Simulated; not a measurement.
An input (PBE (PAW; 420 eV plane waves; without spin-orbit coupling)):

Input:
```yaml
crystal:
  lattice:
    - [0, 2.0584278062, 2.0584278062]
    - [2.0584278062, 0, 2.0584278062]
    - [2.0584278062, 2.0584278062, 0]
  atoms:
    - { symbol: N, position: [0, 0, 0] }
    - { symbol: V, position: [0.5, 0.5, 0.5] }
basis: { ecutwfc: 420, ecutrho_ratio: 4, xc_grid: 2, fft_grid_basis: typed }
kpoints: { mp_grid: { grid: [19, 19, 19] } }
hamiltonian:
  xc: pbe
  dispersion: none
  pseudopotentials: { kind: paw }
scf: { occupations: { method: fermi_dirac, width: 0.05 }, convergence: { dr2_threshold: 0.0000000002 } }
output: { forces: true, stress: true }
checkpoint: { write: state.ck, write_every: 1000 }
```

Q: Which set-up lines will the program print for symmetry, k-points, plane waves at Γ and bands?

A: Space group Fm-3m (ITA 225) with 48 operations, k-points 220 of 6859, 331 plane waves at Γ, 13 bands.

Each relaxation kept the symmetry of its starting cell; stability was not tested.
